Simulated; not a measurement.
PBE-D3(BJ) against r2SCAN+rVV10: CrI3, Cr → Cd

The parent structure is CrI₃ in the BiI3 type structure (space group R-3, No. 148; a = 6.818 Å, c = 19.476 Å (hexagonal axes); ferromagnetic; layered, stacked along the Cartesian z axis).

(Cell as relaxed with PBE-D3(BJ).)

Levels (PAW, earlier PAW set): PBE-D3(BJ) (420 eV, without spin-orbit coupling); r2SCAN+rVV10 (500 eV, scalar-relativistic without spin-orbit coupling).

Each level relaxes its own structure.

```json
[
 {"base": "volume per atom", "PBE-D3(BJ)": "32.67 Å³", "r2SCAN+rVV10": "34.09 Å³"},
 {"base": "lattice parameter a", "PBE-D3(BJ)": "12.884 bohr", "r2SCAN+rVV10": "13.023 bohr"},
 {"base": "band gap", "PBE-D3(BJ)": "1.09 eV", "r2SCAN+rVV10": "1.33 eV"},
 {"base": "largest site moment", "PBE-D3(BJ)": "2.92 μB", "r2SCAN+rVV10": "3.06 μB"}
]
```

One thing is altered: full substitution Cr → Cd; the structure is relaxed again.

```
quantity                       PBE-D3(BJ)  r2SCAN+rVV10
-----------------------------  ----------  ------------
c/a ratio                           3.196         3.176
shortest interatomic distance  5.597 bohr    5.584 bohr
```

PBE-D3(BJ)'s c/a ratio lies 0.020 above r2SCAN+rVV10's; PBE-D3(BJ)'s shortest interatomic distance lies 0.013 bohr above r2SCAN+rVV10's (0.2 %). Neither level is exact; r2SCAN+rVV10 is the comparison here, not a measurement.

Other magnetic orders, which the real material may have, were not ruled out. Spin-orbit coupling, missing from the scalar runs, can matter with I. No phonon test of stability was made. As relaxed here, CdI3 is a hypothetical phase, not in the database extracts checked. Spin-polarised in the final run: PBE-D3(BJ) base and r2SCAN+rVV10 base; the other runs are not.
